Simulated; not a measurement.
The band gap in a series of structures.

Cell A: Si(GeN2)2 (spinel, Fd-3m), 14 atoms in the cell; this is a structure built by hand that this text hasn't matched to a measured one, k-point mesh 8×8×8 on the run's own vectors.
```
CELL_PARAMETERS angstrom
      0.00000     4.06934     4.06934
      4.06934     0.00000     4.06934
      4.06934     4.06934     0.00000
ATOMIC_POSITIONS crystal
  Ge 0.12500 0.12500 0.12500
  Ge 0.12500 0.62500 0.12500
  Ge 0.12500 0.12500 0.62500
  Ge 0.62500 0.12500 0.12500
  Si 0.75000 0.75000 0.75000
  Si 0.50000 0.50000 0.50000
  N  0.37154 0.37154 0.37154
  N  0.37154 0.88537 0.37154
  N  0.37154 0.37154 0.88537
  N  0.88537 0.37154 0.37154
  N  0.87846 0.87846 0.87846
  N  0.87846 0.36463 0.87846
  N  0.87846 0.87846 0.36463
  N  0.36463 0.87846 0.87846
```

Cell B: Si(GeN2)2 (Imma), 14 atoms in the cell; this is a structure built by hand that this text hasn't matched to a measured one, k-point mesh 8×8×8 on the run's own vectors.
```yaml
crystal:
  lattice:
    - [-2.88262, -2.86822, 4.06973]
    - [-2.88262, 2.86822, 4.06973]
    - [-5.76524, 0.00000, 0.00000]
  atoms:
    - { symbol: Ge, position: [0.00000, 0.50000, 0.50000] }
    - { symbol: Si, position: [0.00000, 0.00000, 0.00000] }
    - { symbol: Ge, position: [0.00000, 0.50000, 0.00000] }
    - { symbol: Si, position: [0.50000, 0.50000, 0.00000] }
    - { symbol: Ge, position: [0.37776, 0.87776, 0.37224] }
    - { symbol: Ge, position: [0.62224, 0.12224, 0.62776] }
    - { symbol: N, position: [0.75448, 0.25448, 0.21984] }
    - { symbol: N, position: [0.74784, 0.71942, 0.76637] }
    - { symbol: N, position: [0.75448, 0.25448, 0.77120] }
    - { symbol: N, position: [0.21942, 0.24784, 0.76637] }
    - { symbol: N, position: [0.24552, 0.74552, 0.78016] }
    - { symbol: N, position: [0.25216, 0.28058, 0.23363] }
    - { symbol: N, position: [0.24552, 0.74552, 0.22880] }
    - { symbol: N, position: [0.78058, 0.75216, 0.23363] }
```

Plane-wave PAW calculations with the program, its default PAW set, cutoff 420 eV, 500 eV for r2SCAN. The structures are at rest with PBE; other levels are single points on them. HSE06 runs on coarser k-point meshes, its gaps mended by the PBE difference between the two meshes. Neutral cells; Fermi-Dirac smearing of at most 0.05 eV in the solids, energies taken to zero width. The lattices are those relaxed with PBE, so at other levels the solids can be strained, which adds to the spread. Cells are local rest points, mostly with their start's symmetry. The runs are scalar-relativistic, without spin-orbit coupling. A dispersion term ran beside these levels; it doesn't touch the electrons. Gaps are highest filled to lowest empty Kohn-Sham level on the run's k-point mesh, states of defects and surfaces included; edges off the mesh make the true gap smaller, and under 0.08 eV counts as none.

Task: Give the band gap (eV) at the level r2SCAN, cell by cell.

Result: 
| system | r2SCAN |
|---|---|
| A | 2.12 (direct) |
| B | 2.77 (direct) |

With r2SCAN the value of B exceeds that of A by 0.65 eV.

Task: How do the other levels compare?

Result: 
| system | PBE | HSE06 |
|---|---|---|
| A | 1.66 (direct) | 2.87 |
| B | 2.32 (direct) | 3.55 |

With PBE the value of B exceeds that of A by 0.66 eV. With HSE06 the value of B exceeds that of A by 0.68 eV.
